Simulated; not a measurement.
Start of a relaxation of Zn (face-centred cubic start, 16-atom cell) (held in this type by symmetry, stable or not):

```
CELL_PARAMETERS angstrom
      3.92955     3.92955     3.92955
      3.92955    -3.92955     3.92955
      3.92955    -3.92955    -3.92955
ATOMIC_POSITIONS crystal
  Zn 0.00000 0.75000 0.75000
  Zn 0.25000 0.00000 0.75000
  Zn 0.00000 0.50000 0.50000
  Zn 0.50000 0.25000 0.75000
  Zn 0.25000 0.75000 0.50000
  Zn 0.75000 0.50000 0.75000
  Zn 0.00000 0.25000 0.25000
  Zn 0.50000 0.00000 0.50000
  Zn 0.25000 0.50000 0.25000
  Zn 0.75000 0.25000 0.50000
  Zn 0.50000 0.75000 0.25000
  Zn 0.00000 0.00000 0.00000
  Zn 0.25000 0.25000 0.00000
  Zn 0.75000 0.00000 0.25000
  Zn 0.50000 0.50000 0.00000
  Zn 0.75000 0.75000 0.00000
```

Calculation: r2SCAN (plane waves to 500 eV, PAW). No spin–orbit coupling. Its k-point mesh 6×6×6, Fermi–Dirac width 0.05 eV.

Held fixed: nothing of the cell; free forces relaxed under 0.03 eV/Å.

Problem. What does it relax into, and how much energy is released?

Solution. The energy falls by 0.210 eV, and the end has space group Fm-3m, which the start had and the run cannot lower.

```
CELL_PARAMETERS angstrom
      3.85118     3.85118     3.85118
      3.85118    -3.85118     3.85118
      3.85118    -3.85118    -3.85118
ATOMIC_POSITIONS crystal
  Zn 0.00000 0.75000 0.75000
  Zn 0.25000 0.00000 0.75000
  Zn 0.00000 0.50000 0.50000
  Zn 0.50000 0.25000 0.75000
  Zn 0.25000 0.75000 0.50000
  Zn 0.75000 0.50000 0.75000
  Zn 0.00000 0.25000 0.25000
  Zn 0.50000 0.00000 0.50000
  Zn 0.25000 0.50000 0.25000
  Zn 0.75000 0.25000 0.50000
  Zn 0.50000 0.75000 0.25000
  Zn 0.00000 0.00000 0.00000
  Zn 0.25000 0.25000 0.00000
  Zn 0.75000 0.00000 0.25000
  Zn 0.50000 0.50000 0.00000
  Zn 0.75000 0.75000 0.00000
```
